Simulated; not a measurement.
Start from NaI in the rock salt structure (space group Fm-3m, No. 225).

```
CELL_PARAMETERS angstrom
      0.00000     3.26405     3.26405
      3.26405     0.00000     3.26405
      3.26405     3.26405     0.00000
ATOMIC_POSITIONS crystal
  Na 0.00000 0.00000 0.00000
  I  0.50000 0.50000 0.50000
```

Cartesian axes are those of the cell as printed.

The values are results of PBE, scalar-relativistic without spin-orbit coupling, not measurements.

For the base:

* **Valley order**: Γ 3.58 eV; X along ⟨100⟩ 4.48 eV
* **Valence-band top at Γ**: 0.00, 0.00, 0.00 eV

It is then changed as follows: the cell is compressed by 2.00 % along z with no lateral relaxation, atoms relaxed at fixed cell.

Q: Estimate the effect on the valley order.

A: The valley order (the lowest conduction-band minima on the path, energy above the VBM, named in the base's zone) changes from Γ 3.58 eV; X along ⟨100⟩ 4.48 eV to Γ 3.62 eV; X along [001] 4.48 eV; X along [100] 4.50 eV; L along [1-11] 5.09 eV.

Q: What does the calculation give for the stress after the change?

A: The stress (xx, yy, zz, yz, xz, xy; compression positive) amounts to (0.17, 0.17, 0.69, 0.00, 0.00, 0.00) GPa.

Q: Predict the new valence-band top at Γ.

A: The valence-band top at Γ (three highest levels, from the VBM) goes from 0.00, 0.00, 0.00 eV to 0.00, 0.00, -0.03 eV.

With I present, leaving out spin-orbit coupling can change the band edges. The levels and masses belong to the bands next to the band gap. The cells carry an imposed strain or load. Stability against distortions was not tested.
